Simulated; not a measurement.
Output of an unnamed-code run (abridged):

```
WARN basis.ecutwfc = 420 eV, the default
WARN dft: RAYON_NUM_THREADS=1 ignored (pool sized by the plan → 1); use --threads N
basis.fft_grid_basis auto: the FFT boxes are laid along the combinations [[1, 0, -1], [0, 1, -1], [0, 0, 1]] of the cell's own vectors, 3.018, 3.018 and 7.514 …
Pseudopotentials: kind: paw
Pseudopotential: Li, paw, valence charge 3
Crystal: 3 atoms, lattice volume = 57.659 Å³
Basis set: ecut = 420 eV, 1123 PW (Γ), FFT grids on a1−a3, a2−a3, a3
Bands: 9, of which v1, the nominal top of the filled ones, is band 5 counted from 1 (4 counted from 0)
Symmetry: 12 space group operations
Space group: R-3m (ITA 166), of the structure as read, at distance tolerance 3.9e-5 Å
k-points: 116 of 1000
Initial density: superposition of atomic densities (chi_scale 0.1, normalization cell)
Initial wavefunctions: pseudopotential atomic-orbital guess
Eigensolver: davidson
Functional: x = slater, c = lda
SCF iter   1: F=—  HF=-604.953618 eV  |F-HF|=—  |Δ(HF+E_count)|=         —  Δρ=6.04e-3  dr2=2.20e-2  ethr=3.10e-3  ⟨swp⟩=4.0  Hψ=5764  notcnv=0
all-band conjugate gradients solve this SCF's bands
preconditioner: auto → none
SCF iter   2: F=—  HF=-604.942519 eV  |F-HF|=—  |Δ(HF+E_count)|=   1.11e-2  Δρ=3.26e-3  dr2=7.71e-3  ethr=2.44e-4  ⟨swp⟩=2.0  Hψ=2311  notcnv=0
SCF iter   3: F=—  HF=-604.940425 eV  |F-HF|=—  |Δ(HF+E_count)|=   2.09e-3  Δρ=6.05e-4  dr2=1.46e-3  ethr=8.57e-5  ⟨swp⟩=2.0  Hψ=1411  notcnv=0  defer=1
SCF iter   4: F=—  HF=-604.941214 eV  |F-HF|=—  |Δ(HF+E_count)|=   7.89e-4  Δρ=1.00e-3  dr2=6.72e-3  ethr=1.62e-5  ⟨swp⟩=1.3  Hψ=1069  notcnv=0  defer=1  recentre
SCF iter   5: F=—  HF=-604.940260 eV  |F-HF|=—  |Δ(HF+E_count)|=   9.54e-4  Δρ=3.75e-5  dr2=1.18e-6  ethr=1.62e-5  ⟨swp⟩=1.1  Hψ=1042  notcnv=0  defer=1
SCF iter   6: F=—  HF=-604.940260 eV  |F-HF|=—  |Δ(HF+E_count)|=   5.20e-7  Δρ=1.08e-5  dr2=2.73e-8  ethr=1.11e-9  ⟨swp⟩=3.8  Hψ=4589  notcnv=0
SCF iter   7: F=-604.940260 eV  HF=-604.940260 eV  |F-HF|=6.96e-10  |Δ(HF+E_count)|=   8.22e-9  Δρ=1.01e-6  dr2=1.16e-9  ethr=3.03e-10  ⟨swp⟩=2.0  Hψ=3078  notcnv=0
SCF 1 converged in 7 iterations: F = -604.940260 eV  dr2 = 1.16e-9
SCF converged after 7 iterations
Free energy (F): -604.940260 eV
Harris-Foulkes:  -604.940260 eV  (|F-HF|=6.96e-10)
Internal energy: -604.911542 eV  (E = F + TS)
E sigma→0 (E₀):  -604.925901 eV
Entropy (-TS):   -0.028718 eV (-9.573 meV/atom)
Fermi energy:    1.019713 eV
--- Per-component energies (eV) ---
  E_band       = -267.624811
  E_kinetic    = 47.353882
  E_local      = -414.192554  (includes V_loc(G=0)·N_el)
  E_nonlocal   = -58.606552
  E_hartree    = 118.887444
  E_xc         = -24.540554
  E_vxc        = -31.954436  (∫ρ·V_xc dr)
  E_paw        = -64.235881  (= ΣΔE_a)
  E_vpaw       = -48.000638  (= ΣTr[D̂ρ^β])
  E_aug_tail   = 0.000757  (compensation charges beyond the density's cutoff)
  E_ewald      = -209.578084
  E_smearing   = -0.028718  (= −TS)
  E_closure    = 0.000000  (closes the sum)
  Σ components = -604.940260   (vs F -604.940260, Δ=0.00e0)
--- Forces (eV/Å), atoms counted from 1 ---
  atom   1  Li     0.00000000    -0.00000000     0.03223471
  atom   2  Li     0.00000000     0.00000000    -0.03223471
  atom   3  Li     0.00000000     0.00000000     0.00000000
  max |Σ_I F_I| component: 6.94e-18 eV/Å
--- Stress (GPa, compression-positive) ---
       -0.142456       0.000000       0.000000
        0.000000      -0.142456       0.000000
        0.000000       0.000000      -0.276786
  P = ⅓ Tr σ = -0.1872 GPa (-1.872 kbar)
  The stress holds the Pulay correction. Without it, at fixed plane waves, as pw.x and ABINIT print it: P = -0.1914 GPa
--- Band table (eV; the first three rows and the last of 116) ---
  k-point 0: bands = ["-44.4693", "-44.4549", "-44.4325", "-2.5133", "-0.5218", "-0.5202", "7.0505", "7.1562", "14.0268"]
  k-point 1: bands = ["-44.4674", "-44.4537", "-44.4312", "-2.3533", "-0.4770", "-0.2190", "6.8825", "7.4836", "12.3798"]
  k-point 2: bands = ["-44.4621", "-44.4506", "-44.4278", "-1.8722", "-0.1010", "0.4301", "6.7024", "7.9559", "9.9689"]
  k-point 115: bands = ["-44.4666", "-44.4588", "-44.4313", "-2.0154", "-2.0022", "1.0696", "4.2742", "12.0264", "12.1504"]
```

The structure:

```xyz
3
Lattice="1.5090 0.8712 7.3096 -1.5090 0.8712 7.3096 0.0000 -1.7425 7.3096" Properties=species:S:1:pos:R:3 pbc="T T T"
Li     0.0000     0.0000    17.0393
Li     0.0000     0.0000     4.8895
Li     0.0000     0.0000     0.0000
```

Problem. Write an input that gives this output.

Solution. Other spellings and defaults could give the same log, and not every line can be read from it. The input that was run (DFT, LDA (PW92), plane waves, PAW files made with PBE):

Unnamed-code input:
```yaml
crystal:
  lattice:
    - [1.509010, 0.871227, 7.309584]
    - [-1.509010, 0.871227, 7.309584]
    - [0.000000, -1.742455, 7.309584]
  atoms:
    - { symbol: Li, position: [0.777030, 0.777030, 0.777030] }
    - { symbol: Li, position: [0.222970, 0.222970, 0.222970] }
    - { symbol: Li, position: [0.000000, 0.000000, 0.000000] }
kpoints:
  mp_grid: { grid: [10, 10, 10] }
hamiltonian:
  xc: lda
  pseudopotentials: { paw: { folder: ./paw }, kind: paw }
scf:
  occupations: { method: gaussian, width: 0.2 }
output:
  forces: true
  eigenvalues: true
  stress: true
```

The starting cell comes from a database of computed structures (which also holds hypothetical and non-ambient phases and stackings), without a prior relaxation at this level. Its lattice was rescaled by a random factor within 2.5 % of one. The unnamed code's pressure includes its estimate of the finite-basis (Pulay) stress.

The unnamed code is a quantum-chemistry and plane-wave program.
